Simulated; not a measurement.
The reference is ZnCu₂SnS₄ (space group I-4, No. 82; a = 5.4141 Å, c = 10.8216 Å). Axes: x, y, z lie along a, b, c of the conventional cell.

The values are results of an electronic-structure code, r2SCAN, PAW, cutoff 500 eV, scalar-relativistic without spin-orbit coupling, not measurements.

It is then changed as follows: the cell is scaled by 1.0053 in all directions; the atoms relax in the strained cell.

### Question
Predict the stress tensor and what it implies for the stiffness.

### Answer
Stress of the strained cell less that of the base (GPa, compression positive):
```
  -1.18    0.00    0.00
   0.00   -1.18    0.00
   0.00    0.00   -1.18
```

Then B = −ΔP/(ΔV/V₀) with ΔV/V₀ = 0.0160 gives secant stiffness values (nonlinear terms included at this strain): B (at held cell shape, above the free-shape value) ≈ 74 GPa.

Whether these cells are dynamically stable was not tested. The final runs are not spin-polarised.
